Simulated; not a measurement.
A self-consistent single point of a (001) slab of ZnS (cut from a parent of space group no. 186; 16 atoms in the cell) with the unnamed code.

Method: revPBE, PAW files made with PBE (plane waves; the unnamed code).

```
ZnS
1.0
    3.84647     0.00000     0.00000
   -1.92324     3.33114     0.00000
    0.00000     0.00000    34.11810
Zn S
8 8
Direct
  0.33333   0.66667   0.32884
  0.66667   0.33333   0.69362
  0.33333   0.66667   0.60234
  0.66667   0.33333   0.23756
  0.00000   0.00000   0.51133
  0.00000   0.00000   0.14655
  0.66667   0.33333   0.42034
  0.33333   0.66667   0.78511
  0.00000   0.00000   0.21489
  0.00000   0.00000   0.57966
  0.66667   0.33333   0.48867
  0.33333   0.66667   0.85345
  0.33333   0.66667   0.67071
  0.66667   0.33333   0.30593
  0.66667   0.33333   0.76221
  0.33333   0.66667   0.39744
```

Reference input (self-consistent single point, DFT, PBE, plane waves, PAW files): basis.ecutwfc = 30.9 Ry; kpoints.mp_grid.grid = 7 7 1; hamiltonian.xc = pbe; hamiltonian.pseudopotentials = {kind: paw} (the program's default PAW files); scf.occupations.method = methfessel_paxton; scf.occupations.width = 0.0073 Ry. This run's input differs from it in these lines:

Unnamed-code input:
```diff
@@ -28,3 +28,3 @@
 hamiltonian:
-  xc: pbe
+  xc: revpbe
   pseudopotentials:
```

Output (repeated stretches shortened):

```
SCF iter   1: F=—  HF=-33833.258656 eV  |F-HF|=—  |Δ(HF+E_count)|=         —  Δρ=4.53e-2  dr2=1.06e2  ethr=3.10e-3  ⟨swp⟩=10.0  Hψ=3740  notcnv=0  defer=32
all-band conjugate gradients solve this SCF's bands
preconditioner: auto → LDOS
SCF iter   2: F=—  HF=-33882.304024 eV  |F-HF|=—  |Δ(HF+E_count)|=    4.90e1  S|Δr|=    0.00e0  Δρ=1.15e-1  dr2=4.47e3  ethr=3.10e-3  ⟨swp⟩=13.8  Hψ=4781  notcnv=0  defer=65  recentre
   [... lines left out ...]
SCF iter  19: F=—  HF=-33828.141446 eV  |F-HF|=—  |Δ(HF+E_count)|=   6.02e-9  S|Δr|=    0.00e0  Δρ=7.11e-6  dr2=5.89e-7  ethr=3.73e-9  ⟨swp⟩=2.0  Hψ=1042  notcnv=0  defer=67
SCF iter  20: F=—  HF=-33828.141446 eV  |F-HF|=—  |Δ(HF+E_count)|=   5.62e-8  S|Δr|=    0.00e0  Δρ=4.37e-6  dr2=2.10e-7  ethr=4.09e-10  ⟨swp⟩=2.0  Hψ=1172  notcnv=0  defer=67
SCF iter  21: F=-33828.141446 eV  HF=-33828.141446 eV  |F-HF|=5.18e-8  |Δ(HF+E_count)|=   1.74e-8  S|Δr|=    0.00e0  Δρ=2.05e-6  dr2=6.30e-8  ethr=6.94e-11  ⟨swp⟩=21.9  Hψ=4975  notcnv=0
SCF 1 converged in 21 iterations: F = -33828.141446 eV  dr2 = 6.30e-8
Stability not checked (fill_not_monotonic)
Free energy (F): -33828.141446 eV
Internal energy: -33828.137272 eV  (E = F + TS)
E sigma→0 (E₀):  -33828.140403 eV
Entropy (-TS):   -0.004174 eV (-0.261 meV/atom)
Fermi energy:    2.968786 eV
--- Forces (eV/Å), atoms counted from 1 ---
  atom   1  Zn     0.00000000    -0.00000000     0.06586102
  atom   2  Zn     0.00000000     0.00000000     0.10934635
  atom   3  Zn     0.00000000     0.00000000     0.06628128
  atom   4  Zn     0.00000000    -0.00000000     0.06888504
   [... lines left out ...]
  atom  16  S      0.00000000    -0.00000000    -0.05799186
--- Stress (GPa, compression-positive) ---
        0.637111       0.000000      -0.000000
        0.000000       0.637111      -0.000000
       -0.000000       0.000000       2.269669
  P = ⅓ Tr σ = 1.1813 GPa (11.813 kbar)
  The stress holds the Pulay correction. Without it, at fixed plane waves, as pw.x and ABINIT print it: P = 1.1180 GPa
```

The run converged in 21 iterations. Against the reference run the largest force goes from 0.681 eV/Å (on atom 8) to 0.737 eV/Å (on atom 6, the outermost Zn), so it sits on another atom.

The starting cell comes from a database of computed structures (which also holds hypothetical and non-ambient phases and stackings), without a prior relaxation at this level. The slab is cut from that crystal, and its faces are unrelaxed. Its lattice was rescaled in the plane by a random factor within 2.5 % of one. Spin polarisation is off, though cut faces can carry moments; the slab shows no gap. The cut is polar: one face ends in Zn and the other in S, with each outermost atom held by a single bond. No dipole correction was used.

Cost on one core of a shared machine: roughly 40 s.
